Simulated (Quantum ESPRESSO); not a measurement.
**Input and output of a self-consistent single point for Mg6ZrW (Amm2, 8 atoms in the cell) (Quantum ESPRESSO)**

Method of the run: PBEsol, SSSP 1.1.2 efficiency (PBE) pseudopotentials (plane waves; Quantum ESPRESSO).

Input:

```fortran
&CONTROL
 calculation = 'scf',
 prefix = 'mg6zrw',
 outdir = './out',
 pseudo_dir = './',
 verbosity = 'high',
 tprnfor = .true.,
 tstress = .true.,
/
&SYSTEM
 ibrav = 0,
 nat = 8,
 ntyp = 3,
 ecutwfc = 40,
 ecutrho = 320,
 occupations = 'smearing',
 smearing = 'cold',
 degauss = 0.019992,
 input_dft = 'pbesol',
/
&ELECTRONS
 conv_thr = 1e-10,
 mixing_beta = 0.3,
/
ATOMIC_SPECIES
Mg    24.3050  Mg.pbe-n-kjpaw_psl.0.3.0.UPF
Zr    91.2240  Zr_pbe_v1.uspp.F.UPF
W    183.8400  W_pbe_v1.2.uspp.F.UPF
ATOMIC_POSITIONS {crystal}
Mg    0.00000000    0.32711000    0.81457000
Mg    0.00000000    0.81457000    0.32711000
Mg    0.00000000    0.32856000    0.32856000
Mg    0.50000000    0.17454000    0.68094000
Mg    0.50000000    0.68094000    0.17454000
Mg    0.50000000    0.17534000    0.17534000
Zr    0.00000000    0.80049000    0.80049000
W     0.50000000    0.69845000    0.69845000
K_POINTS {automatic}
4 4 4  1 1 1
CELL_PARAMETERS {angstrom}
   4.94201000     0.00000000     0.00000000
   0.00000000     3.03953000     5.57426500
   0.00000000    -3.03953000     5.57426500
```

The program printed (abridged):

```
     file Mg.pbe-n-kjpaw_psl.0.3.0.UPF: wavefunction(s)  3S renormalized

     Message from routine setup:
     using ibrav=0 with symmetry is DISCOURAGED, use correct ibrav instead
     G-vector sticks info
     --------------------
     sticks:   dense  smooth     PW     G-vecs:    dense   smooth      PW
     Sum        2861    1425    405               109267    38645    5983

     bravais-lattice index     =            0
     lattice parameter (alat)  =       9.3390  a.u.
     unit-cell volume          =    1130.1192 (a.u.)^3
     number of atoms/cell      =            8
     number of atomic types    =            3
     number of electrons       =        38.00
     number of Kohn-Sham states=           23
     kinetic-energy cutoff     =      40.0000  Ry
     charge density cutoff     =     320.0000  Ry
     scf convergence threshold =      1.0E-10
     mixing beta               =       0.3000
     number of iterations used =            8  plain     mixing
     Exchange-correlation= PBESOL
                           (   1   4  10   8   0   0   0)

     crystal axes: (cart. coord. in units of alat)
               a(1) = (   1.000000   0.000000   0.000000 )
               a(2) = (   0.000000   0.615039   1.127935 )
               a(3) = (   0.000000  -0.615039   1.127935 )

     reciprocal axes: (cart. coord. in units 2 pi/alat)
               b(1) = (  1.000000  0.000000 -0.000000 )
               b(2) = ( -0.000000  0.812956  0.443288 )
               b(3) = (  0.000000 -0.812956  0.443288 )

     ./Mg.pbe-n-kjpaw_psl.0.3.0.UPF
     Pseudo is Projector augmented-wave + core cor, Zval =  2.0
     Shape of augmentation charge: PSQ
     Using radial grid of 1129 points,  4 beta functions with:
     Q(r) pseudized with 0 coefficients

     ./Zr_pbe_v1.uspp.F.UPF
     Pseudo is Ultrasoft + core correction, Zval = 12.0
     Using radial grid of  887 points,  6 beta functions with:
   [... lines left out ...]
         2        Mg     tau(   2) = (  0.0000000  0.8145700  0.3271100  )
         3        Mg     tau(   3) = (  0.0000000  0.3285600  0.3285600  )
         4        Mg     tau(   4) = (  0.5000000  0.1745400  0.6809400  )
         5        Mg     tau(   5) = (  0.5000000  0.6809400  0.1745400  )
         6        Mg     tau(   6) = (  0.5000000  0.1753400  0.1753400  )
         7        Zr     tau(   7) = (  0.0000000  0.8004900  0.8004900  )
         8        W      tau(   8) = (  0.5000000  0.6984500  0.6984500  )

     number of k points=    12  Marzari-Vanderbilt smearing, width (Ry)=  0.0200
                       cart. coord. in units 2pi/alat
        k(    1) = (   0.1250000   0.0000000   0.1108220), wk =   0.1250000
        k(    2) = (   0.1250000  -0.2032391   0.2216440), wk =   0.2500000
        k(    3) = (   0.1250000   0.4064781  -0.1108220), wk =   0.2500000
   [... 9 lines left out ...]

     Dense  grid:   109267 G-vectors     FFT dimensions: (  54,  72,  72)

     Smooth grid:    38645 G-vectors     FFT dimensions: (  40,  50,  50)

     Initial potential from superposition of free atoms

     starting charge      37.8920, renormalised to      38.0000

     negative rho (up, down):  1.225E-01 0.000E+00
     Self-consistent Calculation

     iteration #  1     ecut=    40.00 Ry     beta= 0.30
     Davidson diagonalization with overlap

---- Real-time Memory Report at c_bands before calling an iterative solver
           723 MiB given to the printing process from OS
           101 MiB allocation reported by mallinfo(arena+hblkhd)
------------------
     ethr =  1.00E-02,  avg # of iterations =  2.0

     negative rho (up, down):  1.231E-01 0.000E+00

     total energy              =    -453.90423868 Ry
     estimated scf accuracy    <       0.99643376 Ry

     iteration #  2     ecut=    40.00 Ry     beta= 0.30
     Davidson diagonalization with overlap

---- Real-time Memory Report at c_bands before calling an iterative solver
           768 MiB given to the printing process from OS
           120 MiB allocation reported by mallinfo(arena+hblkhd)
------------------
     ethr =  2.62E-03,  avg # of iterations =  3.5

     negative rho (up, down):  1.226E-01 0.000E+00

     total energy              =    -454.10464370 Ry
   [... lines left out ...]
     estimated scf accuracy    <       0.07337219 Ry

   [... 13 blocks of this kind left out ...]

     iteration # 17     ecut=    40.00 Ry     beta= 0.30
     Davidson diagonalization with overlap

---- Real-time Memory Report at c_bands before calling an iterative solver
           785 MiB given to the printing process from OS
           130 MiB allocation reported by mallinfo(arena+hblkhd)
------------------
     ethr =  2.72E-13,  avg # of iterations =  6.9

     negative rho (up, down):  1.242E-01 0.000E+00

     total energy              =    -454.20833758 Ry
     estimated scf accuracy    <          1.4E-10 Ry

     iteration # 18     ecut=    40.00 Ry     beta= 0.30
     Davidson diagonalization with overlap

---- Real-time Memory Report at c_bands before calling an iterative solver
           785 MiB given to the printing process from OS
           130 MiB allocation reported by mallinfo(arena+hblkhd)
------------------
     ethr =  2.72E-13,  avg # of iterations =  2.0

     negative rho (up, down):  1.242E-01 0.000E+00
     End of self-consistent calculation

          k = 0.1250 0.0000 0.1108 (  4817 PWs)   bands (ev):

   -66.6454 -41.5228 -30.8984 -30.8910 -30.8792 -19.6782 -19.6756 -19.6003
     0.0278   3.4439   4.0136   4.3483   4.4242   5.2179   5.2859   5.5239
     5.5271   6.1114   6.9585   6.9902   7.1152   7.6725   8.1391

     occupation numbers
     1.0000   1.0000   1.0000   1.0000   1.0000   1.0000   1.0000   1.0000
     1.0000   1.0000   1.0000   1.0000   1.0000   1.0000   1.0000   1.0000
     1.0000   1.0055   0.1611   0.1192   0.0283   0.0000   0.0000

          k = 0.1250-0.2032 0.2216 (  4839 PWs)   bands (ev):

   -66.6455 -41.5228 -30.8985 -30.8913 -30.8795 -19.6788 -19.6758 -19.6003
     0.5477   2.4954   3.0081   4.3913   4.5659   5.1274   5.4301   5.8204
     6.1235   6.4758   6.8802   7.0786   7.6006   7.7848   8.3396

     occupation numbers
     1.0000   1.0000   1.0000   1.0000   1.0000   1.0000   1.0000   1.0000
     1.0000   1.0000   1.0000   1.0000   1.0000   1.0000   1.0000   1.0000
     1.0065   1.0818   0.3055   0.0450   0.0000   0.0000   0.0000

   [... 10 blocks of this kind left out ...]

     the Fermi energy is     6.8400 ev

!    total energy              =    -454.20833758 Ry
     estimated scf accuracy    <          2.2E-12 Ry
     smearing contrib. (-TS)   =       0.00165115 Ry
     internal energy E=F+TS    =    -454.20998873 Ry

     The total energy is F=E-TS. E is the sum of the following terms:
     one-electron contribution =    -157.13525439 Ry
     hartree contribution      =      86.65538002 Ry
     xc contribution           =     -68.03851598 Ry
     ewald contribution        =    -132.96579776 Ry
     one-center paw contrib.   =    -182.72580062 Ry
      -> PAW hartree energy AE =       5.79523105 Ry
      -> PAW hartree energy PS =      -5.78188240 Ry
      -> PAW xc energy AE      =    -191.03110820 Ry
      -> PAW xc energy PS      =       8.29195892 Ry
      -> total E_H with PAW    =      86.66872868 Ry
      -> total E_XC with PAW   =    -250.77766525 Ry

     convergence has been achieved in  18 iterations

     negative rho (up, down):  1.242E-01 0.000E+00

     Forces acting on atoms (cartesian axes, Ry/au):

     atom    1 type  1   force =     0.00000000    0.00097207    0.00206444
     atom    2 type  1   force =     0.00000000   -0.00097207    0.00206444
     atom    3 type  1   force =     0.00000000    0.00000000    0.00020905
     atom    4 type  1   force =     0.00000000   -0.00132066   -0.00227692
     atom    5 type  1   force =     0.00000000    0.00132066   -0.00227692
     atom    6 type  1   force =     0.00000000    0.00000000    0.00031676
     atom    7 type  2   force =     0.00000000    0.00000000   -0.00879525
     atom    8 type  3   force =     0.00000000    0.00000000    0.00869441

     Total force =     0.013318     Total SCF correction =     0.000002

     negative rho (up, down):  1.242E-01 0.000E+00
          total   stress  (Ry/bohr**3)                   (kbar)     P=      -20.81
  -0.00017850   0.00000000   0.00000000          -26.26        0.00        0.00
   0.00000000  -0.00009771   0.00000000            0.00      -14.37        0.00
   0.00000000   0.00000000  -0.00014815            0.00        0.00      -21.79

   JOB DONE.
```

The run converged in 18 iterations.

The starting cell comes from a database of computed structures (which also holds hypothetical and non-ambient phases and stackings), without a prior relaxation at this level. Spin polarisation is off.

Cost on one core of a shared machine: roughly 2 min.
